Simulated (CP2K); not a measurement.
# A worked fit of the energy of slabs against their depth, with one run withheld: a (110) slab of SiC (cut from a parent of space group no. 216; 16 atoms in the cell)

```
CSi
1.0
    4.38180     0.00000     0.00000
    0.00000     3.09840     0.00000
    0.00000     0.00000    24.84439
C Si
8 8
Direct
  0.25000   0.75000   0.28175
  0.75000   0.25000   0.34411
  0.25000   0.75000   0.40647
  0.75000   0.25000   0.46882
  0.25000   0.75000   0.53118
  0.75000   0.25000   0.59354
  0.25000   0.75000   0.65589
  0.75000   0.25000   0.71825
  0.00000   0.75000   0.34411
  0.50000   0.25000   0.28175
  0.00000   0.75000   0.46882
  0.50000   0.25000   0.40647
  0.00000   0.75000   0.59354
  0.50000   0.25000   0.53118
  0.00000   0.75000   0.71825
  0.50000   0.25000   0.65589
```
(The smallest cell of the table.)

Computed with LDA (Pade form), GPW, DZVP-MOLOPT-SR-GTH basis, GTH-PADE potentials (GTH_POTENTIALS) run with CP2K.

Base settings: CUTOFF = 400 Ry; REL_CUTOFF = 50 Ry; SMEAR/METHOD = FERMI_DIRAC; ELECTRONIC_TEMPERATURE = 580.23 K; KPOINTS/SCHEME = MONKHORST-PACK 3 4 1; GAMMA_CENTERED = T; XC_FUNCTIONAL = PADE; C/BASIS_SET = DZVP-MOLOPT-SR-GTH; C/POTENTIAL = GTH-PADE-q4; Si/BASIS_SET = DZVP-MOLOPT-SR-GTH.

The starting cell has typed, rounded lattice constants, without a prior relaxation at this level. The slab is cut from that crystal, and its faces are unrelaxed. Its lattice was rescaled by up to half a per cent. Spin polarisation is off, though cut faces can carry moments; the slab shows no gap. Values carry the incompleteness of an atom-centred basis. Forces in the cell shown exceed 1 eV/Å. Without a gap this mesh is coarse (it stands for a supercell whose shortest in-plane vector is 12 Å).

Deep slabs follow E = 2Aγ + N·e, so a straight line through E against N gives the surface energy without a separate bulk run; a round N·e is taken off to keep the numbers short. The area A is 13.577 Å².

| atoms N | E − N·(-131.681 eV) (eV) |
|---|---|
| 16 | 3.9679 |
| 20 | 3.1774 |
| 24 | 2.3826 |
| 32 | ? |
| 36 | -0.0025 |

### Question
Fit the line to the 4 rows given and predict the withheld one.

### Answer
Means: x̄ = 24.000, ȳ = 2.3814. Σ(x − x̄)(y − ȳ) = -44.48 and Σ(x − x̄)² = 224.0, so b = -0.1986 and a = ȳ − b·x̄ = 7.1478; γ = a/2A = 4.217 J/m² (unrelaxed) and e = -131.8796 eV per atom. The largest residual of the fitted rows is 0.0023. At x = 32 the line gives 0.7926 eV. The run gave 0.7927 eV, a miss of 0.0001 eV. The table is a window of a longer ladder. The rows were chosen because the form fits them, the withheld one included, so this shows the method and is no test of the form.

Left out of this page: 2 runs of the series outside the window shown, repeating another row's setting, or not comparable.
